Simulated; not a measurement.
# Input and output of a self-consistent single point for Mg2NF (Imm2, 8 atoms in the cell) (unnamed code)

Computed with LDA (PW92), default PAW files made with PBE (plane waves; the unnamed code).

This input was run:

Unnamed-code input:
```yaml
crystal:
  lattice:
    - [-2.09356200, 2.09356200, 5.04545600]
    - [2.09356200, -2.09356200, 5.04545600]
    - [2.09356200, 2.09356200, -5.04545600]
  atoms:
    - { symbol: Mg, position: [0.21731500, 0.21731500, 0.00000000] }
    - { symbol: Mg, position: [0.96236000, 0.46236000, 0.50000000] }
    - { symbol: Mg, position: [0.53764000, 0.03764000, 0.50000000] }
    - { symbol: Mg, position: [0.78764000, 0.78764000, 0.00000000] }
    - { symbol: N, position: [0.00000000, 0.00000000, 0.00000000] }
    - { symbol: N, position: [0.75000000, 0.25000000, 0.50000000] }
    - { symbol: F, position: [0.50000000, 0.50000000, 0.00000000] }
    - { symbol: F, position: [0.25000000, 0.75000000, 0.50000000] }
basis:
  ecutwfc: 420.0
kpoints:
  mp_grid:
    grid: [5, 5, 5]
hamiltonian:
  xc: lda
  pseudopotentials:
    kind: paw
scf:
  occupations:
    method: fermi_dirac
    width: 0.02
output:
  forces: true
  eigenvalues: true
  stress: true
```

Output, abridged:

```
WARN dft: RAYON_NUM_THREADS=1 ignored (pool sized by the plan → 1); use --threads N
Pseudopotentials: kind: paw
Pseudopotential: Mg, paw, valence charge 10
Pseudopotential: N, paw, valence charge 5
Pseudopotential: F, paw, valence charge 7
Crystal: 8 atoms, lattice volume = 88.457 Å³
Basis set: ecut = 420 eV, 1677 PW (Γ)
Bands: 40, of which v1, the nominal top of the filled ones, is band 32 counted from 1 (31 counted from 0)
Symmetry: 4 space group operations
Space group: Imm2 (ITA 44), of the structure as read, at distance tolerance 4.5e-5 Å
k-points: 27 of 125 (time reversal used)
PAW frozen core: Mg, regenerated for the run's functional, and the local potential with it
PAW frozen core: N, regenerated for the run's functional, and the local potential with it
PAW frozen core: F, regenerated for the run's functional, and the local potential with it
Initial density: superposition of atomic densities (neutral atoms: chi_scale 0, normalization atom), corrected by the library's trained network
Initial wavefunctions: pseudopotential atomic-orbital guess
Eigensolver: davidson
Functional: x = slater, c = lda
SCF iter   1: F=—  HF=-9951.460765 eV  |F-HF|=—  |Δ(HF+E_count)|=         —  Δρ=1.47e-2  dr2=1.36e-1  ethr=1.77e-3  ⟨swp⟩=6.5  Hψ=4675  notcnv=0
all-band conjugate gradients solve this SCF's bands
preconditioner: auto → Resta (q_TF=auto, 2.585 Å⁻¹)
SCF iter   2: F=—  HF=-9951.409437 eV  |F-HF|=—  |Δ(HF+E_count)|=   5.13e-2  Δρ=4.03e-3  dr2=5.61e-3  ethr=2.13e-4  ⟨swp⟩=2.0  Hψ=1885  notcnv=0  defer=57
SCF iter   3: F=—  HF=-9951.406848 eV  |F-HF|=—  |Δ(HF+E_count)|=   2.59e-3  Δρ=1.56e-3  dr2=1.48e-3  ethr=8.76e-6  ⟨swp⟩=2.2  Hψ=1991  notcnv=0  defer=58
SCF iter   4: F=—  HF=-9951.406420 eV  |F-HF|=—  |Δ(HF+E_count)|=   4.28e-4  Δρ=5.50e-4  dr2=1.89e-4  ethr=2.31e-6  ⟨swp⟩=2.0  Hψ=1189  notcnv=0  defer=58
SCF iter   5: F=—  HF=-9951.406378 eV  |F-HF|=—  |Δ(HF+E_count)|=   4.19e-5  Δρ=1.91e-4  dr2=2.90e-5  ethr=2.96e-7  ⟨swp⟩=2.0  Hψ=1394  notcnv=0  defer=58
SCF iter   6: F=—  HF=-9951.406369 eV  |F-HF|=—  |Δ(HF+E_count)|=   9.26e-6  Δρ=5.00e-5  dr2=1.32e-6  ethr=4.53e-8  ⟨swp⟩=2.0  Hψ=1416  notcnv=0  defer=58
SCF iter   7: F=-9951.406369 eV  HF=-9951.406369 eV  |F-HF|=1.62e-8  |Δ(HF+E_count)|=   3.46e-8  Δρ=5.61e-6  dr2=2.95e-8  ethr=1.56e-10  ⟨swp⟩=7.9  Hψ=5239  notcnv=0
SCF 1 converged in 7 iterations: F = -9951.406369 eV  dr2 = 2.95e-8
SCF converged after 7 iterations
Free energy (F): -9951.406369 eV
Harris-Foulkes:  -9951.406369 eV  (|F-HF|=1.62e-8)
Internal energy: -9951.406369 eV  (E = F + TS)
E sigma→0 (E₀):  -9951.406369 eV
Fermi energy:    8.345978 eV
--- Per-component energies (eV) ---
  E_band       = -1323.262552
  E_kinetic    = 983.253424
  E_local      = -7144.381434  (includes V_loc(G=0)·N_el)
  E_nonlocal   = 628.001272
  E_hartree    = 2502.577821
  E_xc         = -395.571007
  E_vxc        = -510.898239  (∫ρ·V_xc dr)
  E_paw        = -1693.915006  (= ΣΔE_a)
  E_vpaw       = -284.393193  (= ΣTr[D̂ρ^β])
  E_aug_tail   = 0.004306  (compensation charges beyond the density's cutoff)
  E_ewald      = -4832.364254
  E_core_change = 0.988509  (= ΣΔE_core)
  E_smearing   = -0.000000  (= −TS)
  E_closure    = 0.000000  (closes the sum)
  Σ components = -9951.406369   (vs F -9951.406369, Δ=0.00e0)
--- Forces (eV/Å), atoms counted from 1 ---
  atom   1  Mg     0.00000000     0.00000000    -0.39864254
  atom   2  Mg     0.00000000     0.00000000     0.06293268
  atom   3  Mg     0.00000000     0.00000000     0.12808445
  atom   4  Mg     0.00000000     0.00000000     0.03963050
  atom   5  N      0.00000000     0.00000000     0.06251021
  atom   6  N      0.00000000     0.00000000     0.09996738
  atom   7  F      0.00000000     0.00000000    -0.03701678
  atom   8  F      0.00000000     0.00000000     0.04253860
  max |Σ_I F_I| component: 4.52e-6 eV/Å
--- Stress (GPa, compression-positive) ---
       -5.425131       0.000000       0.000000
        0.000000      -5.620015       0.000000
        0.000000       0.000000      -4.914463
  P = ⅓ Tr σ = -5.3199 GPa (-53.199 kbar)
  The stress holds the Pulay correction. Without it, at fixed plane waves, as pw.x and ABINIT print it: P = -5.9554 GPa
--- Band table (eV; the first three rows and the last of 27) ---
  k-point 0: bands = ["-65.7756", "-65.7351", "-65.6991", "-65.6877", "-33.2793", "-33.2415", "-33.2300", "-33.2049", "-33.1945", "-33.1859", "-33.1404", "-33.1337", "-33.1300", "-33.1068", "-33.0443", "-33.0393", "-16.7829", "-16.6177", "-5.0215", [...]
  k-point 1: bands = ["-65.7755", "-65.7350", "-65.6991", "-65.6879", "-33.2816", "-33.2415", "-33.2289", "-33.2093", "-33.1928", "-33.1841", "-33.1538", "-33.1392", "-33.1195", "-33.0980", "-33.0509", "-33.0373", "-16.7397", "-16.6079", "-4.9140", [...]
  k-point 2: bands = ["-65.7753", "-65.7347", "-65.6992", "-65.6882", "-33.2901", "-33.2352", "-33.2301", "-33.2207", "-33.1866", "-33.1802", "-33.1672", "-33.1471", "-33.1116", "-33.0833", "-33.0632", "-33.0319", "-16.6589", "-16.6044", "-4.5314", [...]
  k-point 26: bands = ["-65.7755", "-65.7349", "-65.6992", "-65.6878", "-33.2805", "-33.2410", "-33.2286", "-33.2047", "-33.1956", "-33.1844", "-33.1475", "-33.1337", "-33.1332", "-33.0978", "-33.0469", "-33.0399", "-16.7019", "-16.6713", "-4.6307", [...]
```

The run converged in 7 iterations.

The starting cell comes from a database of computed structures (which also holds hypothetical and non-ambient phases and stackings), without a prior relaxation at this level. Its lattice was rescaled by up to half a per cent. One atom was moved a little off its site on purpose. With a pressure of about -5 GPa the cell is away from its equilibrium volume at this level. The unnamed code's pressure includes its estimate of the finite-basis (Pulay) stress. Without the estimate this run gives -5.96 GPa.
